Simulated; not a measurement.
Ta interstitial in monoclinic HfO2 (start: void with 3O nearest, no. 1; 96-site cell, 2×2×2 shifted sampling). The numbers are results of PBE, PAW (plane waves to 420 eV), not measurements. Total energies of the localised charge states, counted from that of charge +1, and their image corrections (point charge with alignment); the host's valence-band maximum lies at 13.691 eV on the cells' energy zero and its gap is 4.04 eV.

```
charge         moment (μB)  E − E(first) (eV)  correction (eV)
------  ------------------  -----------------  ---------------
+1      not spin-polarised              0.000            0.420
0                      1.0             17.968            0.000
−1      not spin-polarised             35.208           -0.287
```

Question: Derive the transition levels above the valence-band maximum and say which of them are thermodynamic.

Answer: A level is the Fermi energy at which two charges have equal formation energy: ε(q/q′) = [E(q′) + corr(q′) − E(q) − corr(q)] / (q − q′) − E_VBM.
ε(+1/0) = [(17.968 + 0.000) − (0.000 + 0.420)] / 1 − 13.691 = 3.86 eV
ε(0/−1) = [(35.208 + -0.287) − (17.968 + 0.000)] / 1 − 13.691 = 3.26 eV
Charge 0 lies above the lower envelope where its neighbours cross, so the level that counts is ε(+1/−1) = [(35.208 + -0.287) − (0.000 + 0.420)] / 2 − 13.691 = 3.56 eV.
Thermodynamic levels at least 0.1 eV inside the gap: (+1/−1) at 3.56 eV. They hold to tenths of an eV in this cell. Only the charges listed were compared. The geometries come from one start. Flagged in the runs: a host whose relaxation on this sampling wasn't shown to rest, a strain field that reaches the edge of the cell.
